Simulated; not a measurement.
SrF₂ (Fm-3m), PBE, rigid bands. Condition of this run: functional PBE, cell relaxed with it. Band gap 6.78 eV, N_c = 9.73e18 cm⁻³ and N_v = 9.15e20 cm⁻³ at 300 K, conductivity masses of 0.524 mₑ (electrons) and 2.91 mₑ (holes). Take k_BT = 0.02585 eV.

Task: Find the intrinsic carrier density and the intrinsic Fermi level.

Result: n_i = √(N_c N_v) exp(−E_g/2k_BT) = 9.44e19 × exp(−131.13) = 1.1e-37 cm⁻³. The level lies (k_BT/2) ln(N_v/N_c) = 59 meV from mid-gap (positive towards the conduction band). Each 0.1 eV added to the gap lowers n_i by a factor of 6.9.

Task: A film of it is 8 nm thick. Estimate the confinement energies in an infinite well.

Result: ħ²π²/(2m t²) = 0.376 eV·nm²/(m/mₑ × t²) gives 11.2 meV for electrons and 2.02 meV for holes, so the gap would widen to about 6.79 eV. Finite barriers and nonparabolic bands lower this, and with several valleys or bands the heaviest mass along the normal sets the lowest level, not this average.

Task: What thermal injection velocity √(2k_BT/πm) limits a ballistic channel?

Result: 7.43e6 cm/s for electrons and 3.15e6 cm/s for holes, a ratio of √(m_h/m_e) = 2.36, for dilute carriers.

Rigid bands with the computed gap; masses take one relaxation time for all states. Spin-orbit coupling is left out; where it splits the top of the valence band, N_v and the p-type Seebeck coefficient come out somewhat high without it.
